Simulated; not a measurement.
A structure of rock-salt MgO (1 1 0) on silicon (1 1 0) (film strained to the substrate, faces as cut) off equilibrium:

```xyz
80
Lattice="7.7357 0.0000 0.0044 0.0000 5.4700 -0.1020 1.6284 1.2863 27.9602" Properties=species:S:1:pos:R:3 pbc="T T T"
Si     5.1030     2.3384     2.9562
Si     1.1746     2.3229     2.8144
Si     7.0046     0.9301     2.7706
Si     3.1317     1.0512     3.0746
Si     7.0567     4.8275     0.6027
Si     3.0649     4.9498     1.3241
Si     1.3041     3.5487     0.7262
Si     5.0270     3.7443     1.1047
Si     1.1756     2.4931     6.7697
Si     5.0528     2.4839     6.7855
Si     3.1081     1.1272     6.8365
Si     6.9892     1.1171     6.7582
Si     3.1161     5.1460     4.8680
Si     6.9994     5.1628     4.7186
Si     5.0766     3.7882     4.8284
Si     1.1746     3.7787     4.7702
Si     5.0203     2.6112    10.6097
Si     1.1827     2.6271    10.6936
Si     6.9850     1.2612    10.6035
Si     3.0918     1.2396    10.7369
Si     6.9782     5.2860     8.6257
Si     3.0939     5.2930     8.7012
Si     1.1711     3.9165     8.6914
Si     5.0330     3.9287     8.6621
Si     1.1349     2.7320    14.7666
Si     5.0461     2.6749    14.2677
Si     3.1271     1.4498    14.8479
Si     6.9982     1.4310    14.2114
Si     3.1010     5.4390    12.6805
Si     6.9968     5.3643    12.4082
Si     5.0215     4.0835    12.4559
Si     1.1963     4.0423    12.6794
Mg     2.1461     2.2248    18.0217
Mg     4.7000     5.9986    17.9662
Mg     7.3108     4.0986    18.0567
Mg     2.0827     4.8753    16.6002
Mg     4.9098     3.4713    16.6780
Mg     7.2038     1.2027    16.7396
Mg     7.2878     4.1603    20.9938
Mg     2.1341     2.3419    20.9930
Mg     4.7158     6.0042    20.9452
Mg     7.2843     1.3832    19.5989
Mg     2.1376     5.0284    19.5221
Mg     4.7246     3.2578    19.5482
Mg     4.7070     6.0817    23.8634
Mg     7.2697     4.2114    23.9119
Mg     2.1244     2.4412    23.9327
Mg     4.7118     3.3045    22.4727
Mg     7.2853     1.4603    22.5074
Mg     2.1298     5.1224    22.4611
Mg     2.1766     2.6027    26.8513
Mg     4.8088     6.2418    26.7337
Mg     7.1039     3.9741    26.7851
Mg     2.1027     5.2542    25.4296
Mg     4.6712     3.3773    25.4283
Mg     7.2683     1.4774    25.4562
O      3.2739     1.0936    16.5973
O      6.0414     5.0490    16.8567
O      0.8857     3.1605    16.6352
O      8.5994     5.9146    18.0497
O      3.4049     4.0446    18.0474
O      6.0032     2.3190    18.0964
O      8.5755     3.2160    19.5461
O      3.4277     1.3877    19.5457
O      6.0050     5.0589    19.6075
O      5.9999     2.3453    21.0037
O      8.5896     5.9954    20.9673
O      3.4173     4.1655    20.9897
O      5.9970     5.1151    22.4554
O      8.5827     3.3005    22.4685
O      3.4105     1.4706    22.4887
O      3.4202     4.2510    23.9203
O      5.9978     2.4005    23.8529
O      8.5676     6.0824    23.8993
O      3.3893     1.5600    25.4151
O      5.9794     5.1396    25.3590
O      8.5843     3.4436    25.4033
O      8.6667     6.4152    26.8103
O      3.3263     4.3353    26.8491
O      5.9497     2.4098    26.6085
```

Calculation: PBE (plane waves to 420 eV, PAW). Scalar-relativistic, without spin–orbit coupling; the runs are not spin-polarised. Its k-point mesh 3×4×1, Fermi–Dirac width 0.05 eV.

Question: What forces act on the atoms (eV/Å, in the order given), and what is the pressure?

Answer: 
```tsv
atom	Fx	Fy	Fz
Si1	0.166	-0.027	-0.293
Si2	0.052	-0.045	-0.026
Si3	0.251	-0.081	-0.416
Si4	-0.265	0.234	-0.031
Si5	-0.409	0.222	0.220
Si6	-0.068	0.088	-0.319
Si7	0.244	-0.259	-0.374
Si8	0.152	-0.197	0.105
Si9	0.018	-0.071	-0.027
Si10	-0.006	0.014	-0.003
Si11	0.032	0.038	0.116
Si12	-0.038	0.007	-0.151
Si13	-0.022	-0.130	-0.041
Si14	-0.021	-0.088	-0.024
Si15	-0.017	-0.013	0.044
Si16	0.061	0.096	-0.221
Si17	0.009	-0.007	-0.006
Si18	-0.023	-0.081	0.210
Si19	0.029	0.067	-0.007
Si20	0.023	0.077	0.124
Si21	-0.020	-0.054	-0.083
Si22	0.049	-0.031	0.134
Si23	0.004	0.063	0.047
Si24	0.026	-0.032	-0.019
Si25	-0.201	0.175	0.309
Si26	-0.070	-0.037	0.235
Si27	0.333	-0.082	-0.165
Si28	0.083	0.029	0.115
Si29	-0.168	0.084	0.321
Si30	0.268	-0.218	0.176
Si31	-0.228	0.084	0.118
Si32	0.006	0.009	0.083
Mg33	-0.018	-0.004	0.335
Mg34	0.342	-0.089	0.209
Mg35	-0.296	0.096	0.170
Mg36	0.006	0.092	0.462
Mg37	0.399	0.235	0.159
Mg38	-0.544	-0.381	0.417
Mg39	-0.126	0.042	0.080
Mg40	-0.010	-0.002	0.137
Mg41	0.126	-0.027	0.066
Mg42	-0.144	0.015	0.200
Mg43	-0.001	0.021	0.180
Mg44	0.135	-0.023	0.196
Mg45	0.135	-0.018	-0.200
Mg46	-0.151	0.039	-0.211
Mg47	-0.005	-0.030	-0.187
Mg48	0.127	-0.044	-0.093
Mg49	-0.126	0.023	-0.067
Mg50	-0.010	0.015	-0.141
Mg51	0.150	-0.242	-0.434
Mg52	0.414	0.360	-0.370
Mg53	-0.605	-0.127	-0.192
Mg54	-0.008	0.070	-0.345
Mg55	0.319	-0.130	-0.190
Mg56	-0.319	0.033	-0.207
O57	-0.249	-0.040	-1.024
O58	-0.024	0.140	0.102
O59	0.359	-0.145	-1.588
O60	0.133	-0.086	-0.641
O61	-0.136	0.014	-0.661
O62	-0.029	-0.071	-0.395
O63	0.122	-0.022	-0.354
O64	-0.084	0.008	-0.352
O65	-0.009	-0.022	-0.168
O66	-0.013	0.016	-0.075
O67	0.054	0.000	-0.067
O68	-0.062	-0.009	-0.106
O69	0.010	-0.008	0.070
O70	0.057	0.015	0.116
O71	-0.052	0.001	0.066
O72	-0.130	0.024	0.341
O73	0.014	0.013	0.191
O74	0.074	0.001	0.352
O75	-0.105	0.104	0.554
O76	0.004	0.070	0.332
O77	0.152	-0.022	0.728
O78	0.231	0.108	0.993
O79	-0.461	0.289	1.537
O80	0.103	-0.136	-0.074
```

Pressure: -2.72 GPa.
